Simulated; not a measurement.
Base system: InSb in the rock salt structure (space group Fm-3m, No. 225), a hypothetical phase at zero pressure, where InSb is stable as zinc blende.

```yaml
crystal:
  lattice:
    - [0.00000, 3.04388, 3.04388]
    - [3.04388, 0.00000, 3.04388]
    - [3.04388, 3.04388, 0.00000]
  atoms:
    - { symbol: Sb, position: [0.00000, 0.00000, 0.00000] }
    - { symbol: In, position: [0.50000, 0.50000, 0.50000] }
```

Computed with r2SCAN, scalar-relativistic without spin-orbit coupling.

Before the change:

- Pressure = 0.0 GPa
- Band gap = zero

It is then changed as follows: an isotropic linear strain of −1.11 %, atoms relaxed at fixed cell.

Problem. What does the calculation give for the pressure after the change?

Solution. The pressure goes from zero to 2.0 GPa.

Problem. What happens to the energy relative to the base?

Solution. The energy rises by 5.6 meV/atom.

Problem. What happens to the band gap?

Solution. The band gap is still zero.

Relaxations keep the symmetry of their start, so a distortion to a lower symmetry or another phase is not found.
